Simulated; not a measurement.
## A computed series for CsSnI3: response to strain

Take CsSnI$_{3}$ in the cubic perovskite structure (space group Pm-3m, No. 221) as the base.

```yaml
crystal:
  lattice:
    - [6.22445, 0.00000, 0.00000]
    - [0.00000, 6.22445, 0.00000]
    - [0.00000, 0.00000, 6.22445]
  atoms:
    - { symbol: Cs, position: [0.00000, 0.00000, 0.00000] }
    - { symbol: Sn, position: [0.50000, 0.50000, 0.50000] }
    - { symbol: I, position: [0.00000, 0.50000, 0.50000] }
    - { symbol: I, position: [0.50000, 0.50000, 0.00000] }
    - { symbol: I, position: [0.50000, 0.00000, 0.50000] }
```

Cartesian axes are those of the cell as printed.

Strains are applied to the cell and any free atomic positions relax; under biaxial strain the out-of-plane vector relaxes too; under stress the whole cell relaxes.

Calculations: plane-wave PAW DFT at the r2SCAN level (unnamed code 500 eV), without spin-orbit coupling.

Notes on the quantities. energy relative to the base: free energy F.

| case | gap character | energy relative to the base | shortest interatomic distance | band gap |
|---|---|---|---|---|
| base | – | 0 meV/atom | 3.112 Å | 0.46 eV |
| biaxial strain −1.65 %, plane normal [001], relaxed out of plane | direct at A | +4.0 meV/atom | 3.061 Å | 0.22 eV |
| biaxial strain −0.17 %, plane normal [001], relaxed out of plane | direct at A | 0.0 meV/atom | 3.107 Å | 0.44 eV |
| biaxial strain +1.55 %, plane normal [111], relaxed out of plane | direct at T | +1.6 meV/atom | 3.127 Å | 0.48 eV |
| isotropic strain −5.83 % | – | +99 meV/atom | 2.931 Å | zero |
| uniaxial stress, 2 GPa tension along z | direct at A | +27 meV/atom | 3.088 Å | 0.36 eV |
| uniaxial stress, 0.5 GPa tension along x | direct at A | +1.0 meV/atom | 3.108 Å | 0.44 eV |
| tensor shear ε_xy = −3.72 % | direct at T | +4.5 meV/atom | 3.112 Å | 0.39 eV |
| tensor shear ε_yz = −1.15 % | direct at T | +0.4 meV/atom | 3.112 Å | 0.44 eV |

The mesh was chosen for an insulator and is coarse for the gapless case. Spin-orbit coupling, missing from the scalar runs, can matter with I. Stability under load was not tested beyond the relaxation. All final runs are without spin polarisation. Many cubic perovskites are stable only at high temperature; tilts and polar distortions were not tested. A zero or small gap of CsSnI3 under biaxial strain −1.65 %, plane normal [001], relaxed out of plane and CsSnI3 under isotropic strain −5.83 % can be the functional's error rather than a property of the material. k-point labels follow each cell's own Brillouin zone.
